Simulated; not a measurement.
## NbN: response to strain and stress

Take NbN in the rock salt structure (space group Fm-3m, No. 225; relaxed with 0.1 eV smearing) as the base.

```yaml
crystal:
  lattice:
    - [0.00000, 2.21103, 2.21103]
    - [2.21103, 0.00000, 2.21103]
    - [2.21103, 2.21103, 0.00000]
  atoms:
    - { symbol: N, position: [0.00000, 0.00000, 0.00000] }
    - { symbol: Nb, position: [0.50000, 0.50000, 0.50000] }
```

Cartesian axes are those of the cell as printed.

Atoms relax in every strained cell; under biaxial strain the out-of-plane vector relaxes, under stress the whole cell.

The values are results of PBE (PAW, no spin-orbit coupling), not measurements.

For the base:

- Pressure = 0.0 GPa

Question: The aim is a pressure between 0.9 GPa and 1.8 GPa. Which of these changes reaches it?
A) isotropic strain −2.43 %
B) uniaxial strain ε_yy = +1.13 %
C) biaxial strain −2.39 %, plane normal [001]
D) uniaxial strain ε_xx = −2.21 %
E) uniaxial strain ε_xx = −0.49 %

Answer: E, uniaxial strain ε_xx = −0.49 %. It gives 1.5 GPa; biaxial strain −2.39 %, plane normal [001] gives 13.4 GPa; uniaxial strain ε_yy = +1.13 % gives -3.3 GPa; uniaxial strain ε_xx = −2.21 % gives 7.6 GPa; isotropic strain −2.43 % gives 26.6 GPa. Changes not listed may reach it too

No symmetry-breaking start was tried, so stability is untested.
